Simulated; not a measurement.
AlN: response to strain

The reference is AlN in the zinc blende structure (space group F-43m, No. 216; a = 4.4032 Å). Axes: x, y, z lie along the cube axes.

Strains are applied to the cell and any free atomic positions relax; under biaxial strain the out-of-plane vector relaxes too.

Level of theory: DFT with PBE, PAW potentials and a 420 eV plane-wave cutoff, no SOC.

```csv
"biaxial strain, plane normal [111], relaxed out of plane (%)",out-of-plane strain (%)
0,0.00
0.42,?
0.83,-0.29
1.25,-0.43
1.67,-0.57
2.08,-0.70
2.5,-0.84
```

Problem. Fit ε⊥ = −νε + γε² (strains in %) to the rows shown and predict the withheld row.

Solution. Least squares on the printed values gives ν = 0.35 (the biaxial Poisson response) and γ = 0.007 (largest residual 0.00 %); this predicts -0.15 %, and the run gives -0.15 %, in agreement.

Whether these cells are dynamically stable was not tested. This is not the structure that AlN has at room temperature and ambient pressure.
